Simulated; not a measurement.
SiC, carrier doping

The parent structure is SiC (space group P6_3mc, No. 186; a = 3.078 Å, c = 10.076 Å).

Carriers are added at fixed cell with a uniform background; the Fermi–Dirac width is that of 300 K.

The values are results of Kohn–Sham DFT with the PBEsol functional, run with PAW and 420 eV plane waves, without spin-orbit coupling, not measurements.

Notes on the quantities. Fermi level from band edge: Fermi level relative to the doped band's edge (positive inside the band; to 0.05 eV).

```tsv
case	gap between the host's bands	Fermi level from band edge
undoped	2.12 eV	–
electrons 2.0×10^21 cm⁻³	2.10 eV	+0.45 eV
electrons 3.0×10^21 cm⁻³	2.10 eV	+0.55 eV
electrons 5.0×10^21 cm⁻³	2.08 eV	+0.70 eV
electrons 7.0×10^21 cm⁻³	2.07 eV	+0.80 eV
holes 2.0×10^21 cm⁻³	2.16 eV	+0.25 eV
holes 3.0×10^21 cm⁻³	2.18 eV	+0.30 eV
holes 5.0×10^21 cm⁻³	2.23 eV	+0.45 eV
holes 7.0×10^21 cm⁻³	2.27 eV	+0.55 eV
```

Carriers are added with a uniform compensating background; total energy and stress of such cells depend on the potential's zero and are not compared; many-body gap narrowing is missing at this level. No phonon test of stability was made.
